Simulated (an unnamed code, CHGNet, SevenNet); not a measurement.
**How the equilibrium lattice constant a of Ti₄AlN₃ (P6₃/mmc, No. 194) moves with the method**

No measured value is used here.

```
level (code)     value (Å)
---------------  ---------
CHGNet 0.3.0         3.004
SevenNet-0           2.993
SevenNet-l3i5        2.997
LDA (unnamed code)         2.940
PBEsol (unnamed code)      2.963
rVV10 (unnamed code)       3.008
```

The crystal itself was run without spin with LDA, PBEsol, rVV10; a magnetic state was not tried in these runs. LDA, PBEsol, rVV10: the run has no spin polarisation, so it can have missed a magnetic state. The unnamed code's density-functional and Hartree–Fock values are scalar-relativistic unless marked +SOC, with PAW data made under PBE.

Machine-learned potentials (CHGNet 0.3.0, SevenNet-0, SevenNet-l3i5) are trained on DFT data: a solid inside that data is no test of them.

The unnamed code is a first-principles code.
